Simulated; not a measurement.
## Se on the As site (broken-bond start) in zinc-blende GaAs

Level of theory: PBE, PAW (plane waves to 420 eV). A supercell of 64 sites (2×2×2 repeats of a cell of 8 atoms) was used; the energies come from a 2×2×2 shifted sampling of its zone. Sites at the start: the As site; started 0.95 Å off site, one bond broken. Charged cells carry a point-charge image correction with potential alignment at far atoms. Dielectric constants: PBE linear response of the host. Host gap at this level: 0.16 eV. A cell of this size leaves errors of a few tenths of an eV. PBE closes or nearly closes this host's gap, so even the neutral cell can hold carriers in host bands. Spin–orbit coupling is left out. Each state is the lowest found from its start.

Formation energies E_f are given with the Fermi level at the valence-band maximum. Chemical conditions: As-rich (Δμ(As) = 0.00 eV, Δμ(Se) = -0.51 eV, bounded by Ga2Se3 (Cc); only phases computed here count, gases as isolated molecules at 0 K); Ga-rich (Δμ(As) = -0.70 eV, Δμ(Se) = -1.19 eV, bounded by GaSe (P6_3/mmc); only phases computed here count, gases as isolated molecules at 0 K). Reference phases: As: rhombohedral As, Se: trigonal Se.

Charges with a result: +1, 0, −1. Others weren't obtained, and one of them could lie lower, also by skipping a charge.

```tsv
charge	moment (μB)	largest move off a lattice site (Å)	image correction with alignment (eV)	E_f, As-rich (eV)	E_f, Ga-rich (eV)
+1	not spin-polarised	0.11	0.10	-0.05	-0.08
0*	quenched	0.11	–	–	–
−1*	not spin-polarised	0.11	–	–	–
```

* At this level the carrier isn't localised at the defect: at charge 0 electrons occupy the conduction band; at charge −1 electrons occupy the conduction band. Such a state is shallow or no state of the defect, and this cell gives it no level.

Starting moments that weren't kept: charge 0 began with 1 μB and ended with 0.0.

No other site or start that was run ended lower by more than 0.1 eV.
